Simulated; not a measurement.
For SrSnO3 (I4/mcm, No. 140, 10 atoms in the cell; start mp-12867; the tetragonal perovskite, known at high temperature; the room-temperature phase is orthorhombic, Pnma), LDA (plane waves, PAW) gives:

lattice parameter a: 5.601 Å
lattice parameter c: 8.168 Å

Problem. What does PBE-D3(BJ) (PAW) give for the same quantities?

Solution. 
- lattice constant a: 5.692 Å (goes up by 1.6 %)
- lattice parameter c: 8.293 Å (rises by 1.5 %)

Changes are worked out from the printed values.

Unless a cell is named, each level is at its own relaxed cell (LDA 12.81, PBE-D3(BJ) 13.43 Å³/atom).

Caveats: the relaxation could not lower the start's symmetry, so the cell can be a saddle point above a distorted one (LDA, PBE-D3(BJ)). The program's density-functional and Hartree–Fock values are scalar-relativistic unless marked +SOC, with PAW data made under PBE.

A start named mp-… is a Materials Project structure, which need not be a measured phase.
